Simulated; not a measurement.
This concerns the formation energy of SrVHO2 (P4/mmm) from the elements. Reaction: Sr (fcc) + V (bcc) + 1/2 H2 (gas) + O2 (gas) → SrVHO2 (P4/mmm). A negative value means that the right-hand side lies lower. The value is per atom of the solid.

SrVHO2 (P4/mmm), 10 atoms in the cell; this is a structure built by hand that this text hasn't matched to a measured one; metallic (partly filled levels) with PBE; spin state with PBE: moments up on 1 and down on 1 atoms, net moment 0.0 μB a cell, k-point mesh 8×8×8 on the run's own vectors.
```xyz
10
Lattice="2.7782 2.7782 -3.6849 -2.7782 2.7782 3.6849 2.7782 -2.7782 3.6849" Properties=species:S:1:pos:R:3 pbc="T T T"
Sr     0.0000     2.7782     1.8425
V      0.0000     0.0000     0.0000
O      1.3891     1.3891     0.0000
O      1.3891    -1.3891     3.6849
H      0.0000     0.0000     1.8425
Sr     2.7782     0.0000     1.8425
V      0.0000     0.0000     3.6849
O      1.3891     1.3891     3.6849
O      1.3891     4.1673     0.0000
H      0.0000     0.0000     5.5274
```
Directions of the spins with PBE, in the order of the atoms (0 for none): 0 + 0 0 0 0 - 0 0 0.

Sr (fcc, Fm-3m), 1 atom in the cell, k-point mesh 18×18×18 on the run's own vectors. Conventional cell: a = 6.039 Å, b = 6.039 Å, c = 6.039 Å, α = 90.00°, β = 90.00°, γ = 90.00°.

V (bcc, Im-3m), 1 atom in the cell; spin state with PBE: no moments, k-point mesh 28×28×28 on the run's own vectors. Conventional cell: a = b = c = 2.9986 Å, α = β = γ = 90.00°.

An isolated H2 molecule (singlet) in a box of 11 × 11 × 13 Å.

An isolated O2 molecule (triplet) in a box of 11 × 11 × 13 Å.

Plane-wave PAW calculations with the program, its default PAW set, cutoff 420 eV. The structures are at rest with PBE. Neutral cells; Fermi-Dirac smearing of at most 0.10 eV in the solids, energies taken to zero width. A dispersion term (D3(BJ), or D4 for r2SCAN) was computed beside these levels and is taken off wherever the name lacks it. Nuclei at rest; no vibrational terms. No structure search was made; lower ones may exist. The d electrons get no Hubbard U. Spin states are those reached from the starting moments, not proven ground states.

Estimate the value that PBE returns for this input.

-1.97 eV/atom, for Sr (fcc) + V (bcc) + 1/2 H2 (gas) + O2 (gas) → SrVHO2 (P4/mmm).
